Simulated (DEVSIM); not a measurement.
Structure: TiN/Al2O3/p-InP capacitor, at 250 K.

| layer (left to right) | material | thickness (nm) | Na (cm⁻³) |
|---|---|---|---|
| 1 | Al2O3 | 28.0 | - |
| 2 | InP | 5500 | 6.5e15 |

Metal gate on the left, work function 4.7 eV. Fixed charge at the semiconductor interface -1e10 cm⁻² (in units of +e); no interface traps.

Constants are typed, rounded textbook-type inputs, not results; the design itself was drawn at random and stands for no fabricated device. Values at 300 K; Nc and Nv go as T^1.5, mobilities as T to minus their exponent, the gap by Varshni's rule with the affinity fixed.

```csv
parameter,Al2O3,InP
gap (eV),6.8,1.344
affinity (eV),1.35,4.38
permittivity,9,12.5
Nc (cm⁻³),-,5.7e17
Nv (cm⁻³),-,1.1e19
Varshni α (eV/K),-,0.000363
Varshni β (K),-,162
```

DEVSIM, 1D Poisson equation in equilibrium, Boltzmann statistics, complete ionisation; no quantum confinement or tunnelling. Metal contacts follow the ideal Schottky-Mott rule: no Fermi-level pinning, no interface dipoles.

**Question.** Tabulate band edges, carrier densities and field at -0.1 V on the gate.

**Answer.** Energies count from the Fermi level of the right contact; mesh points crowd at the junctions.

| x (μm) | Ec (eV) | Ev (eV) | n (cm⁻³) | p (cm⁻³) | field (V/cm) |
|---|---|---|---|---|---|
| 0.000 | 3.450 | -3.350 | < 1e2 | < 1e2 | 50000 |
| 0.001664 | 3.458 | -3.342 | < 1e2 | < 1e2 | 50000 |
| 0.005513 | 3.477 | -3.323 | < 1e2 | < 1e2 | 50000 |
| 0.01400 | 3.519 | -3.280 | < 1e2 | < 1e2 | 50000 |
| 0.02427 | 3.571 | -3.229 | < 1e2 | < 1e2 | 50000 |
| 0.02711 | 3.585 | -3.215 | < 1e2 | < 1e2 | 50000 |
| 0.02841 | 0.560 | -0.799 | 2200000 | 650 | 34000 |
| 0.03217 | 0.573 | -0.786 | 1200000 | 1200 | 34000 |
| 0.04015 | 0.600 | -0.760 | 350000 | 4100 | 33000 |
| 0.06008 | 0.664 | -0.696 | 18000 | 80000 | 31000 |
| 0.1098 | 0.808 | -0.552 | < 1e2 | 6.4e7 | 27000 |
| 0.3176 | 1.158 | -0.202 | < 1e2 | 7.2e14 | 7300 |
| 0.7527 | 1.205 | -0.154 | < 1e2 | 6.5e15 | ≈ 0 |
| 1.839 | 1.205 | -0.154 | < 1e2 | 6.5e15 | ≈ 0 |
| 4.267 | 1.205 | -0.154 | < 1e2 | 6.5e15 | ≈ 0 |
| 5.024 | 1.205 | -0.154 | < 1e2 | 6.5e15 | ≈ 0 |
| 5.327 | 1.205 | -0.154 | < 1e2 | 6.5e15 | ≈ 0 |
| 5.448 | 1.205 | -0.154 | < 1e2 | 6.5e15 | ≈ 0 |
| 5.505 | 1.205 | -0.154 | < 1e2 | 6.5e15 | ≈ 0 |
| 5.520 | 1.205 | -0.154 | < 1e2 | 6.5e15 | ≈ 0 |
| 5.525 | 1.205 | -0.154 | < 1e2 | 6.5e15 | ≈ 0 |
| 5.528 | 1.205 | -0.154 | < 1e2 | 6.5e15 | ≈ 0 |
